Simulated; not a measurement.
Band offsets of ZnS less BeTe at a (110) junction, both in the zinc blende type on the lattice of ZnS, plain interfaces, from a 7/7 superlattice relaxed at PBE. r2SCAN ran on that geometry too. HSE06 ran only on the bulk cells of the two materials, at their PBE geometries and on a coarser mesh than PBE's for those cells; the line-up across the junction is then PBE's.

Values marked by level come from PBE (plane waves to 420 eV, PAW); r2SCAN (plane waves to 500 eV, PAW); HSE06 (plane waves to 420 eV, PAW). Geometries and values that name no level are of the first. Scalar-relativistic, without spin–orbit coupling; with elements this heavy it can move edges by tenths of an eV. Its k-point mesh 6×5×1, Fermi–Dirac width 0.01 eV. HSE06 ran on meshes of its own (5×4×5); its edges and gaps are taken over the mesh and over extra points off it, mostly where PBE has its edges.

```tsv
level	valence offset (eV)	conduction offset (eV)	alignment
PBE	-1.42	-0.73	type II
r2SCAN	-1.53	-0.60	type II
HSE06 edges, PBE line-up	___	___	___
```

Question: Complete the blanks.

Answer: 
- HSE06 edges, PBE line-up, valence offset (eV): -1.71
- HSE06 edges, PBE line-up, conduction offset (eV): -0.45
- HSE06 edges, PBE line-up, alignment: type II

Against the last row, PBE's valence offset differs by +0.29 eV and its conduction offset by -0.28 eV (PBE less that row).
